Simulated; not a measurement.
Base system: ZrSi2 (space group Cmcm, No. 63; a = 3.7044 Å, b = 14.7922 Å, c = 3.6789 Å).

The other end (x = 1) is TiSi₂ (space group Cmcm, No. 63): 14.35 Å³/atom, gap zero.

Method: PBE, without spin-orbit coupling.

Base values:

* **Band gap**: zero
* **Shortest interatomic distance**: 2.420 Å

One thing is altered: a fraction x = 0.5 of the Zr sites is given to Ti, ordered in a cell of 12 atoms (starting symmetry C2/m) and fully relaxed.

Starting cell:

```
CELL_PARAMETERS angstrom
     -3.61209     0.00000     0.00000
      0.00000     0.00000    -7.17442
      1.80604    -7.21168     0.00000
ATOMIC_POSITIONS crystal
  Si 0.94684 0.62500 0.89368
  Si 0.94684 0.12500 0.89368
  Si 0.05316 0.87500 0.10632
  Si 0.05316 0.37500 0.10632
  Si 0.24979 0.62500 0.49957
  Si 0.24979 0.12500 0.49957
  Si 0.75021 0.87500 0.50043
  Si 0.75021 0.37500 0.50043
  Zr 0.60537 0.62500 0.21074
  Ti 0.60537 0.12500 0.21074
  Zr 0.39463 0.87500 0.78926
  Ti 0.39463 0.37500 0.78926
```

**Question.** What does the calculation give for the mixing energy after the change?

**Answer.** The mixing energy comes out as +0.02 eV/atom (to 0.01 eV only: unlike meshes or grids).

**Question.** What happens to the band gap?

**Answer.** The band gap remains zero.

**Question.** What does the calculation give for the shortest interatomic distance after the change?

**Answer.** The shortest interatomic distance shrinks by 0.061 Å, from 2.420 Å to 2.359 Å.

Each cell is one ordered arrangement of few atoms, which overstates ordering effects compared with a random alloy. No phonon test of stability was made. All final runs are without spin polarisation.
